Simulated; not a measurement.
Starting structure for NH3 on the 1x1 (110) surface of bcc Ta, one in a 2x2 cell, started at the site 'bridge Ta-Ta (span 3.3 Å)'.

```yaml
crystal:
  lattice:
    - [5.74873, 0.00000, 0.00000]
    - [-1.91624, 5.41995, 0.00000]
    - [0.00000, 0.00000, 26.50000]
  atoms:
    - { symbol: Ta, position: [0.25000, 0.25000, 0.37115] }
    - { symbol: Ta, position: [0.25000, 0.75000, 0.37115] }
    - { symbol: Ta, position: [0.75000, 0.25000, 0.37115] }
    - { symbol: Ta, position: [0.75000, 0.75000, 0.37115] }
    - { symbol: Ta, position: [0.00000, 0.00000, 0.45545] }
    - { symbol: Ta, position: [0.00000, 0.50000, 0.45545] }
    - { symbol: Ta, position: [0.50000, 0.00000, 0.45545] }
    - { symbol: Ta, position: [0.50000, 0.50000, 0.45545] }
    - { symbol: Ta, position: [0.25000, 0.25000, 0.54455] }
    - { symbol: Ta, position: [0.25000, 0.75000, 0.54455] }
    - { symbol: Ta, position: [0.75000, 0.25000, 0.54455] }
    - { symbol: Ta, position: [0.75000, 0.75000, 0.54455] }
    - { symbol: Ta, position: [0.00000, 0.00000, 0.62885] }
    - { symbol: Ta, position: [0.00000, 0.50000, 0.62885] }
    - { symbol: Ta, position: [0.50000, 0.00000, 0.62885] }
    - { symbol: Ta, position: [0.50000, 0.50000, 0.62885] }
    - { symbol: N, position: [0.25000, 0.25000, 0.72318] }
    - { symbol: H, position: [0.41351, 0.25000, 0.73752] }
    - { symbol: H, position: [0.21831, 0.40020, 0.73752] }
    - { symbol: H, position: [0.11818, 0.09980, 0.73752] }
```

Computed with PBE (plane waves to 420 eV, PAW).

Model: 20-atom slab, 6.8 Å thick at the start under the adsorbate (thin: gaps and levels are the slab's own), 5x5x1 mesh, Fermi-Dirac 0.1 eV, dipole correction, 8 atoms held, the rest relaxed; no symmetry held; no spin, no spin-orbit, no U, no dispersion correction. Held atoms (counted from 1): 1, 2, 3, 4, 5, 6, 7, 8.

Q: Which atoms move most when this structure relaxes, how far, and what energy is gained?

A: the energy falls by 0.71 eV. At the end it is bonded to Ta. In PBE it is, or lies within 0.03 eV of, the lowest of the starts that converged. Moves over a fifth of the largest (Å, atoms counted from 1):

| atom | Δx | Δy | Δz |
|---|---|---|---|
| H19 | -1.13 | -1.43 | -0.01 |
| N17 | -0.97 | -1.35 | 0.05 |
| H20 | -0.83 | -1.44 | 0.01 |
| H18 | -0.97 | -1.16 | 0.03 |

Path of the relaxation:

```tsv
step	E − E_final (eV)	largest force component (eV/Å)
1	0.709	0.565
4	0.629	0.058
7	0.413	0.668
9	0.211	0.615
11	0.101	0.143
13	0.031	0.136
16	0.000	0.066
18	0.000	0.016
```
